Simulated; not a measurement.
The parent structure is BeTe in the zinc blende structure (space group F-43m, No. 216).

```
BeTe
1.0
    0.00000     2.83188     2.83188
    2.83188     0.00000     2.83188
    2.83188     2.83188     0.00000
Te Be
1 1
Direct
  0.75000   0.75000   0.75000
  0.00000   0.00000   0.00000
```

Cartesian axes are those of the cell as printed.

Calculations: PBE, spin-orbit coupling left out, earlier PAW set.

Strains are applied to the cell and any free atomic positions relax; under biaxial strain the out-of-plane vector relaxes too; under stress the whole cell relaxes.

One change was made to it. Results:

The smallest direct gap shrinks by 0.04 eV (3.64 eV → 3.60 eV); the gap character remains indirect, Γ → X; the energy increases by 11 meV/atom.

Question: Which change produced these results?
(A) isotropic strain −1.73 %
(B) isotropic strain +0.41 %
(C) uniaxial stress, 0.5 GPa tension along z
(D) biaxial strain −1.04 %, plane normal [001], relaxed out of plane

Answer: A, isotropic strain −1.73 %. For comparison, the energy relative to the base in the other runs: uniaxial stress, 0.5 GPa tension along z gives +0.2 meV/atom; isotropic strain +0.41 % gives +0.6 meV/atom; biaxial strain −1.04 %, plane normal [001], relaxed out of plane gives +1.7 meV/atom.

Spin-orbit coupling, missing from the scalar runs, can matter with Te. Beyond what the load breaks, stability against distortions was not tested. Labels are those of the standard path for the cell's own space group.
